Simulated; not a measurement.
The parent structure is an 8-atom supercell of GaP in the zinc blende structure (space group F-43m, No. 216; a = 5.506 Å) at its relaxed geometry.

Calculations: PBE/PAW, without spin-orbit coupling, earlier PAW set.

Base values:

| Item | Result |
|---|---|
| Mean distance from the defect site to its nearest host atoms | 2.38 Å |
| Pressure | 0.0 GPa |

Perturbation: a neutral P vacancy, atoms relaxed at fixed cell, starting from a slightly rattled geometry.

Task: What does the calculation give for the mean distance from the defect site to its nearest host atoms, largest displacement of a host atom from its site in the perfect cell and pressure after the change?

Result: The mean distance from the defect site to its nearest host atoms falls by 0.04 Å to 2.34 Å; the largest displacement of a host atom from its site in the perfect cell is 0.50 Å; the pressure goes from zero to -3.0 GPa.

The magnetic state is the one reached from the starting moments; the real material's order can differ, and small cells can't hold many antiferromagnetic ones. The cell is small, so the values are those of an ordered compound at a high defect concentration; dilute-limit values will differ. A case with no gap was solved on a k-mesh chosen for an insulator, which is coarse for it. Seeded moments were not kept for P vacancy. The defect cell is spin-polarised and ends with 0.0 μB.
